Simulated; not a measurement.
Starting structure for a constructed model of the (100) surface of rock-salt TiC, a layer of Ti, one atom over each C (bottom of the slab: a bare face, its two planes held).

```xyz
13
Lattice="3.0639 0.0000 0.0000 0.0000 3.0639 0.0000 0.0000 0.0000 29.5000" Properties=species:S:1:pos:R:3 pbc="T T T"
C      0.0000     0.0000     8.0759
Ti     1.5320     1.5320     8.0759
C      1.5320     1.5320    10.2424
Ti     0.0000     0.0000    10.2424
C      0.0000     0.0000    12.4089
Ti     1.5320     1.5320    12.4089
C      1.5320     1.5320    14.5754
Ti     0.0000     0.0000    14.5754
C      0.0000     0.0000    16.7419
Ti     1.5320     1.5320    16.7419
C      1.5320     1.5320    18.9084
Ti     0.0000     0.0000    18.9084
Ti     1.5320     1.5320    21.4241
```

All values below come from PBE (plane waves to 420 eV, PAW).

Slab: 13 atoms, 13.3 Å thick at the start with caps and adatoms (thin: gaps and levels are the slab's own); k 12x12x1, smearing 0.1 eV, dipole-corrected; 4 atoms held, the rest relaxed; symmetry of the start imposed; no spin, no spin-orbit, no U. Held atoms (counted from 1): 1, 2, 3, 4.

Which atoms move most when this structure relaxes, how far, and what energy is gained?

the energy falls by 0.66 eV. In PBE it is, or lies within 0.01 eV a 1x1 cell of, the lowest of the 2 structures of its composition computed so far; subsurface sites and larger cells were not tried. Moves over a fifth of the largest (Å, atoms counted from 1):

```csv
atom,Δx,Δy,Δz
Ti13,0.00,0.00,-0.45
Ti12,0.00,0.00,-0.10
```

Path of the relaxation:

| step | E − E_final (eV) | largest force component (eV/Å) |
|---|---|---|
| 1 | 0.660 | 1.817 |
| 2 | 0.217 | 1.308 |
| 3 | 0.037 | 0.672 |
| 4 | 0.009 | 0.451 |
| 5 | 0.000 | 0.013 |
| 6 | 0.000 | 0.014 |
